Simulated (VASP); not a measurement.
MgO: energy against strain

MgO (rock salt, Fm-3m, 8.906 Å³/atom and stress up to 0.23 GPa in the relaxed cell, cube axes along x, y and z) under a strain ε along a cube axis (axis z), the other axes held. LDA in VASP (plane waves, PAW), 600 eV, 12×12×12 Γ-centred mesh, Gaussian smearing 0.05 eV; ions are relaxed, or left where forces stay under 0.02 eV/Å, within the symmetry of each cell.

Here s stands for strain and y for E less E0.

| strain (%) | E less E0 (meV/atom) |
|---|---|
| -1.50 | 2.44 |
| -1.00 | 1.09 |
| -0.50 | 0.29 |
| 0.00 | 0.00 |
| 0.50 | 0.17 |
| 1.00 | 0.79 |
| 1.50 | 1.85 |
| 3.00 | ? |

Taking a parabola for y over the 7 complete rows: Least squares gives y = -0.009 - 0.1779·s + 0.9557·s². Residuals (row less fit): 0.032, -0.035, -0.029, 0.009, 0.029, 0.021, -0.024; standard error 0.035 (degrees of freedom: 4). Twice the quadratic coefficient over the volume, 2 × 0.9557 meV × 10⁴ × 0.1602 / 8.906 Å³, is the elastic constant C11 = 344 ± 6 GPa (± standard error of the fit, which holds the terms cut off).

Q: Predict the withheld y at s = 3.00 from the fit, and compare with the calculation.

A: y = -0.009 - 0.1779 × 3.0 + 0.9557 × 3.0² = 8.059 meV/atom. The calculation gives 7.26 meV/atom, 0.799 meV/atom below the prediction (11.0 % of the calculated value). The row lies outside the fitted rows, so this is an extrapolation. From the scatter of the fitted rows alone, a prediction at this place has a standard error of 0.135 meV/atom, so the miss is 5.9 times that.

A polynomial of degree 3 through the 12 other runs of the series gives 7.22 there, so most of the miss is curvature that the fit leaves out. Rows are the converged runs of the series near zero and its far end; series whose fitted rows scatter by over a few per cent of the range, as at a crossing or softening among them, aren't shown in this form, nor equations of state whose B0' disagrees with the runs' pressures. Most that stay on the fit to the last digits aren't either.
